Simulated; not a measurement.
## A computed series for Ir: response to strain

The reference is Ir in the fcc (Cu type) structure (space group Fm-3m, No. 225; a = 3.8118 Å; relaxed with 0.1 eV smearing). Axes: x, y, z lie along the cube axes.

Strains are applied to the cell and any free atomic positions relax; under biaxial strain the out-of-plane vector relaxes too.

Calculations: LDA, PAW, 420 eV (no spin-orbit coupling).

Candidates:
(a) biaxial strain +1.50 %, plane normal [001], relaxed out of plane
(b) biaxial strain −2.00 %, plane normal [001], relaxed out of plane
(c) biaxial strain +2.50 %, plane normal [001], relaxed out of plane

Notes on the quantities. in-plane stress: mean in-plane stress (compression positive).

Order them by in-plane stress, lowest first.

(c) biaxial strain +2.50 %, plane normal [001], relaxed out of plane (-15.8 GPa), (a) biaxial strain +1.50 %, plane normal [001], relaxed out of plane (-10.0 GPa), (b) biaxial strain −2.00 %, plane normal [001], relaxed out of plane (+15.9 GPa)

Whether these cells are dynamically stable was not tested. All final runs are without spin polarisation.
